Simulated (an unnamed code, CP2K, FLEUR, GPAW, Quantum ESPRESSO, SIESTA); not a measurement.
**Code comparison for a sheet of PtS2 (3 atoms in the cell)**

Self-consistent single point.

```yaml
crystal:
  lattice:
    - [3.43474, 0.00000, 0.00000]
    - [-1.71737, 2.97457, 0.00000]
    - [0.00000, 0.00000, 16.79262]
  atoms:
    - { symbol: Pt, position: [0.98364, 0.99940, 0.49985] }
    - { symbol: S, position: [0.33761, 0.65825, 0.58182] }
    - { symbol: S, position: [0.67876, 0.34236, 0.41833] }
```

All programs got the same cell, k-point mesh and kind of occupations (in the unnamed code's words: kpoints.mp_grid.grid = 8 8 1; scf.occupations.method = gaussian; scf.occupations.width = 0.02 Ry); potentials, basis and cutoffs are each program's usual ones.

```json
[
 {"code": "GPAW", "model": "PBE, GPAW PAW datasets PBE (gpaw-data 1.0.1)", "largest force (eV/Å)": "1.335", "gap on the mesh (eV)": "–", "k-points": "34", "cutoff": "600 eV"},
 {"code": "Quantum ESPRESSO", "model": "PBE, SSSP 1.1.2 efficiency (PBE) pseudopotentials", "largest force (eV/Å)": "1.335", "gap on the mesh (eV)": "1.350", "k-points": "34", "cutoff": "40 Ry"},
 {"code": "SIESTA", "model": "GGA PBE, numerical atomic orbitals DZP, PseudoDojo PBE standard norm-conserving potentials (rewritten from UPF to PSML)", "largest force (eV/Å)": "1.406", "gap on the mesh (eV)": "1.277", "k-points": "37", "cutoff": "grid 300 Ry"},
 {"code": "CP2K", "model": "PBE, GPW, DZVP-MOLOPT-SR-GTH basis, GTH-PBE potentials (GTH_POTENTIALS)", "largest force (eV/Å)": "1.399", "gap on the mesh (eV)": "1.410", "k-points": "34", "cutoff": "grid 500 Ry"},
 {"code": "unnamed code", "model": "PBE, PAW files", "largest force (eV/Å)": "1.336", "gap on the mesh (eV)": "1.354", "k-points": "34", "cutoff": "default"},
 {"code": "FLEUR", "model": "PBE, all-electron FLAPW (FLEUR, film geometry), scalar-relativistic valence", "largest force (eV/Å)": "1.347", "gap on the mesh (eV)": "1.352", "k-points": "34", "cutoff": "Kmax 4.1 1/bohr"}
]
```

Size of the force on each atom (eV/Å): Sizes of forces hide their directions.

```tsv
code	Pt1	S2	S3
GPAW	1.335	0.996	0.951
Quantum ESPRESSO	1.335	1.030	0.984
SIESTA	1.406	0.811	0.780
CP2K	1.399	1.020	0.975
FLEUR	1.347	1.020	0.975
```

A dash marks a value that a program does not give, or that is left out as unsure.

No gap is tabulated for GPAW: it is not read from that output, or partly filled or unconverged empty levels leave it unsure.

Gaps are read on the mesh.

The spread over the programs that give each value: largest force within 0.071 eV/Å; gap on the mesh within 0.133 eV.

The starting cell was generated: these elements placed on a structure prototype, without a prior relaxation; it need not be a known phase or ordering of this composition. Its atoms were displaced at random. On the unnamed code's run: Spin-orbit coupling is off. In the base run, forces exceed 1 eV/Å.

Q: Why do the programs differ, and what cannot be compared?

A: Differences of this kind can come from the potentials, where these differ, and from what each basis and cutoff leave unconverged. The valence holds different numbers of electrons (GPAW 28, Quantum ESPRESSO 28, SIESTA 30, CP2K 30, the unnamed code 30, FLEUR 28). The zero of total energies and Fermi levels follows the potentials and each program's conventions, so they are not compared here. SIESTA and CP2K use small atom-centred bases, whose incompleteness enters pressures, forces and empty levels differently from a plane-wave cutoff. FLEUR treats all electrons, but the usual bases taken here (sphere radii, linearisation, local orbitals, empty states) were not tested for convergence, so the values are no reference for the others. The unnamed code's smearing width, 0.02 Ry, is practically the same as the others' 0.272 eV, so it does not explain the differences. The programs reduce the same mesh by symmetry to different extents, which changes the work and not the result. In the force vectors, SIESTA (by 0.401) lies more than 0.08 eV/Å from the median of the plane-wave programs.

Left out of this page: ABINIT (stopped by limits of time or memory).

Keys are those of the unnamed code.
